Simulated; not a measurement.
System: Zn vacancy in zinc-blende ZnTe (charge state -2). All values below come from PBE, PAW (plane waves to 420 eV).

Cell of 64 host sites held at the relaxed PBE lattice; one k-point at (0.250, 0.250, 0.250); Fermi-Dirac width 0.01 eV, spin-restricted; finite-size errors left in. No zero-point or tunnelling terms. Spin-orbit coupling is left out. The charge state is imposed; whether it is stable for some Fermi level was not computed. Forms of the defect that were not tried may lie lower.

Barriers: single points on a 2×2×2 k-point mesh shifted by half a step at the bands' geometries.

The only route run: one Zn atom jumps into the vacancy from a nearby Zn site; the atom moves 4.22 Å along (0.00, 0.48, -0.48) of the unit cell; the moving atom starts with neighbours Te at 2.62, 2 Te at 2.70, Te at 2.72 Å and ends with Te at 2.62, Te at 2.69, Te at 2.70, Te at 2.72 Å. Its barrier is 1.29 eV. The saddle point's order was not checked, and it lies on a symmetry element of the cell, where a band can be held. The defect has 12 equivalent sites to jump to, 4.37 Å away. Attempt frequency: take 10 THz as a typical guess.

### Question
Estimate the defect's diffusion coefficient at 800 K, how far it wanders in 1 min, and how much an error of 0.1 eV in the barrier would matter.

### Answer
kT = 0.0689 eV, so each jump happens at Γ = ν exp(−E/kT) = 1.0e13 × exp(−18.71) ≈ 7.5e+04 s⁻¹. For uncorrelated jumps in a cubic host D = z λ² Γ / 6 = 12 × (4.37e-8 cm)² × 7.5e+04 / 6 ≈ 2.9e-10 cm²/s. The root-mean-square distance is √(6Dt) ≈ 3 µm. An error of 0.1 eV changes D by a factor exp(0.1/kT) ≈ 4.3, and the distance by its square root. This is the isolated defect's own diffusivity; trapping, its concentration and zero-point motion are left out.
